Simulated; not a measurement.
Short convergence ladders for BaSi2 (P-3m1, 3 atoms in the cell)

```xyz
3
Lattice="4.0417 0.0000 0.0000 -2.0209 3.5002 0.0000 0.0000 0.0000 5.3821" Properties=species:S:1:pos:R:3 pbc="T T T"
Ba     0.0000     0.0000     0.0000
Si     2.0209     1.1667     3.0368
Si     0.0000     2.3335     2.3453
```

Base method: LDA (PW92), default PAW files made with PBE (plane waves).

Base settings: basis.ecutwfc = 420 eV; kpoints.mp_grid.grid = 9 9 6; hamiltonian.xc = lda; hamiltonian.pseudopotentials = {kind: paw} (the program's default PAW files); scf.occupations.method = gaussian; scf.occupations.width = 0.1 eV.

The count of work is k-points × plane waves × bands × iterations; it is no time. Core times come from one kind of shared machine, to one figure; runs under 30 s give none.

**Zone-centre phonons against the cutoff**

In this ladder: phonons.method = dfpt.

The mesh stays at the base's, so the ladder's end is converged at best in this setting alone.

Frequencies are those of the unrelaxed cell, without the LO-TO term of polar crystals.

Only quantities that move along the ladder and can be compared are tabulated.

| basis.ecutwfc | highest zone-centre frequency (cm⁻¹) | core time / last (rough) |
|---|---|---|
| 210 eV | 399.1 | – |
| 250 eV | 392.9 | – |
| 295 eV | 386.4 | – |
| 355 eV | 388.2 | 0.7 |
| 420 eV | 388.6 | 0.8 |
| 505 eV | 388.6 | 0.9 |
| 630 eV | 388.6 | 1 |

Coarsest basis.ecutwfc that holds the highest zone-centre frequency within 1 cm⁻¹ of the last step, with all finer ones: 355 eV; the step before is off by 2.1 cm⁻¹.

**The force threshold of a relaxation**

On BaSi₂ (P3m1, 3 atoms in the cell): one atom moved by 0.15 angstrom.

In this ladder: relax = atoms.

The mesh stays at the base's, so the ladder's end is converged at best in this setting alone.

Only quantities that move along the ladder and can be compared are tabulated.

| relax.f_tol | free energy less the last step's (meV/atom) | largest force left (eV/Å) | relaxation steps |
|---|---|---|---|
| 0.2 eV/Å | 0.53 | 0.0979 | 2 |
| 0.1 eV/Å | 0.53 | 0.0980 | 3 |
| 0.05 eV/Å | 0.04 | 0.0264 | 6 |
| 0.03 eV/Å | 0.03 | 0.0229 | 4 |
| 0.02 eV/Å | 0.00 | 0.0001 | 7 |
| 0.01 eV/Å | 0.00 | 0.0001 | 7 |
| 0.005 eV/Å | 0.00 | 0.0001 | 8 |
| 0.002 eV/Å | 0.00 | 0.0001 | 8 |
| 0.001 eV/Å | 0.00 | 0.0001 | 8 |

Coarsest relax.f_tol that holds the free energy within 0.05 meV/atom of the last step, with all finer ones: 0.05 eV/Å; the step before is off by 0.53 meV/atom.

Coarsest relax.f_tol that holds the largest force left within 0.01 eV/Å of the last step, with all finer ones: 0.02 eV/Å; the step before is off by 0.023 eV/Å.

Two neighbours can agree and both be off: 0.2 eV/Å and 0.1 eV/Å differ by 0.00 meV/atom in the free energy, yet lie about 0.53 meV/atom from the last step.

**The size of a vacancy's supercell**

On BaSi2 (P-3m1, 6 atoms in the cell), and larger cells.

Steps: 2 x 1 x 1 supercell, one Si atom taken out, nothing relaxed; 2 x 2 x 1 supercell, one Si atom taken out, nothing relaxed; and so on, with the mesh thinned in proportion.

Only quantities that move along the ladder and can be compared are tabulated.

```csv
atoms,energy of the cell with the vacancy less the whole one (holds the removed atom on the program's zero: only its change counts) (eV),count of work / last,core time / last (rough)
6,610.637,0.21,–
12,610.684,0.15,–
24,610.615,0.34,0.3
36,610.426,1.5,1
54,610.364,1.0,1
```

Smallest size that holds the energy of the cell with the vacancy less the whole one (holds the removed atom on the program's zero: only its change counts) within 0.1 eV: not settled: the last two steps still differ by 0.062 eV, over half the tolerance, so the ladder does not show it.

On the base run: the starting cell comes from a database of computed structures (which also holds hypothetical and non-ambient phases and stackings), without a prior relaxation at this level. Its lattice was rescaled by up to half a per cent.

Keys are those of the program.
